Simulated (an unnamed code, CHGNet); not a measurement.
For LaF3 (P6₃/mmc, No. 194, 8 atoms in the cell; start mp-8354; a measured phase of this formula has another space group), the machine-learned potential CHGNet-r²SCAN (trained on r²SCAN data) gives:

| Item | Result |
|---|---|
| equilibrium lattice constant a | 4.150 Å |
| lattice parameter c | 7.327 Å |

Problem. What does PBE (plane waves, PAW; the unnamed code) give for the same quantities?

Solution. 
- lattice constant a: 4.198 Å (increases by 1.2 %)
- lattice parameter c: 7.385 Å (increases by 0.8 %)

Changes are worked out from the printed values.

Unless a cell is named, each level is at its own relaxed cell (CHGNet-r²SCAN 13.66, PBE 14.09 Å³/atom).

Caveats: the relaxation could not lower the start's symmetry, so the cell can be a saddle point above a distorted one (CHGNet-r²SCAN, PBE). The unnamed code's density-functional and Hartree–Fock values are scalar-relativistic unless marked +SOC, with PAW data made under PBE.

A start named mp-… is a Materials Project structure, which need not be a measured phase.
